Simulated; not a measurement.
**TiTe2, stacking variants**

The parent structure is TiTe$_{2}$ in the CdI2 type structure (space group P-3m1, No. 164; layered, stacked along the Cartesian z axis).

```xyz
3
Lattice="3.6973 0.0000 0.0000 -1.8487 3.2020 0.0000 0.0000 0.0000 6.3840" Properties=species:S:1:pos:R:3 pbc="T T T"
Ti     0.0000     0.0000     0.0000
Te     0.0000     2.1346     1.7307
Te     1.8487     1.0673     4.6533
```

Each stacking is fully relaxed; a/√3 is a third of the long diagonal of a hexagonal layer's cell, and shifts in brackets are in units of the in-plane vectors.

Computed with PBE-D3(BJ), scalar-relativistic without spin-orbit coupling.

Notes on the quantities. energy relative to the base: σ→0; to 0.01 eV only: unlike meshes or grids.

```tsv
variant	energy relative to the base	volume per atom
base	0.00 eV/atom	25.19 Å³
one layer a cell, next layer shifted by a/√3 the other way, start R-3m	+0.06 eV/atom	28.31 Å³
two layers a cell, second turned by 180° and not shifted, start P6_3/mmc	+0.06 eV/atom	28.31 Å³
two layers a cell, second turned by 180° and shifted by a/√3 one way, start P6_3mc	+0.02 eV/atom	25.70 Å³
one layer a cell, next layer shifted by a/√3 one way, start R-3m	+0.03 eV/atom	26.10 Å³
two layers a cell, second shifted by a/√3 one way, start P-3m1	+0.05 eV/atom	27.21 Å³
```

No phonon test of stability was made. All final runs are without spin polarisation.
